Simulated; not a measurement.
The parent structure is Be in the hcp (Mg type) structure (space group P6_3/mmc, No. 194; a = 2.263 Å, c = 3.563 Å).

The other end (x = 1) is Li in the hcp (Mg type) structure (space group P6_3/mmc, No. 194; a model cell): 20.98 Å³/atom, gap zero; this end may not be an ambient phase.

All numbers come from r2SCAN/PAW, no spin-orbit coupling, earlier PAW set.

Base values:

* **Shortest interatomic distance**: 2.209 Å

It is then changed as follows: a fraction x = 0.375 of the Be sites is given to Li, ordered in a cell of 8 atoms (starting symmetry P3m1) and fully relaxed.

Tabulated Pauling electronegativity and covalent radius: Be 1.57, 0.96 Å; Li 0.98, 1.28 Å.

Starting cell:

```
CELL_PARAMETERS angstrom
     -1.32915    -2.30216     0.00000
     -1.32915     2.30216     0.00000
      0.00000     0.00000   -16.74110
ATOMIC_POSITIONS crystal
  Be 0.66667 0.33333 0.81250
  Li 0.66667 0.33333 0.56250
  Li 0.66667 0.33333 0.31250
  Be 0.66667 0.33333 0.06250
  Be 0.33333 0.66667 0.93750
  Be 0.33333 0.66667 0.68750
  Be 0.33333 0.66667 0.43750
  Li 0.33333 0.66667 0.18750
```

Question: Estimate the effect on the mixing energy, deviation of the volume from the linear and shortest interatomic distance.

Answer: The mixing energy amounts to +0.21 eV/atom (to 0.01 eV only: unlike meshes or grids); the deviation of the volume from the linear (Vegard-type) interpolation comes out as -20.9 %; the shortest interatomic distance goes up by 0.0363 Å, from 2.209 Å to 2.246 Å.

Each cell is one ordered arrangement of few atoms, which overstates ordering effects compared with a random alloy. Whether these cells are dynamically stable was not tested. This is not the structure that Li has at room temperature and ambient pressure.
